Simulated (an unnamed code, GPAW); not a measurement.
An unnamed-code input for a self-consistent single point of As2Ru (Pnnm, 6 atoms in the cell) (DFT, LDA (PW92), plane waves, PAW files made with PBE):

Unnamed-code input:
```yaml
crystal:
  lattice:
    - [5.43556000, 0.00000000, 0.00000000]
    - [0.00000000, 6.20595000, 0.00000000]
    - [0.00000000, 0.00000000, 3.00115000]
  atoms:
    - { symbol: As, position: [0.32922000, 0.86635000, 0.50000000] }
    - { symbol: As, position: [0.67078000, 0.13365000, 0.50000000] }
    - { symbol: As, position: [0.82922000, 0.63365000, 0.00000000] }
    - { symbol: As, position: [0.17078000, 0.36635000, 0.00000000] }
    - { symbol: Ru, position: [0.50000000, 0.50000000, 0.50000000] }
    - { symbol: Ru, position: [0.00000000, 0.00000000, 0.00000000] }
basis:
  ecutwfc: 420.0 eV
kpoints:
  mp_grid:
    grid: [3, 3, 6]
hamiltonian:
  xc: lda
  pseudopotentials:
    paw: { folder: ./paw }
    kind: paw
scf:
  occupations:
    method: fermi_dirac
    width: 0.01 eV
output:
  forces: true
  eigenvalues: true
  stress: true
```

Task: Write the same calculation as an input for GPAW.

Result: One input that does it (others would too):

```python
from ase import Atoms
from ase.units import GPa
from gpaw import GPAW

atoms = Atoms(['As', 'As', 'As', 'As', 'Ru', 'Ru'],
              cell=[[5.435560, 0.000000, 0.000000],
                    [0.000000, 6.205950, 0.000000],
                    [0.000000, 0.000000, 3.001150]],
              positions=[[1.789495, 5.376525, 1.500575],
                         [3.646065, 0.829425, 1.500575],
                         [4.507275, 3.932400, 0.000000],
                         [0.928285, 2.273550, 0.000000],
                         [2.717780, 3.102975, 1.500575],
                         [0.000000, 0.000000, 0.000000]],
              pbc=True)

calc = GPAW(mode={'name': 'pw', 'ecut': 600},
            xc='LDA',
            kpts={'size': (3, 3, 6), 'gamma': True},
            occupations={'name': 'fermi-dirac', 'width': 0.01},
            nbands=-6,
            convergence={'density': 1e-05, 'bands': -4},
            symmetry={'symmorphic': False, 'tolerance': 0.0005},
            maxiter=120)

atoms.calc = calc

energy = atoms.get_potential_energy()
print('Energy (eV):', round(energy, 6))
forces = atoms.get_forces()
print('Forces (eV/Ang):')
print(forces.round(5))
stress = atoms.get_stress()
print('Stress (GPa, Voigt):', (stress / GPa).round(4))
```

Basis settings and potentials, where a program has them, do not carry over. This input uses DFT LDA (Perdew-Wang 92), plane waves, GPAW PAW datasets LDA (gpaw-data 1.0.1). LDA parametrisations can differ slightly between programs.

The starting cell comes from a database of computed structures (which also holds hypothetical and non-ambient phases and stackings), without a prior relaxation at this level.
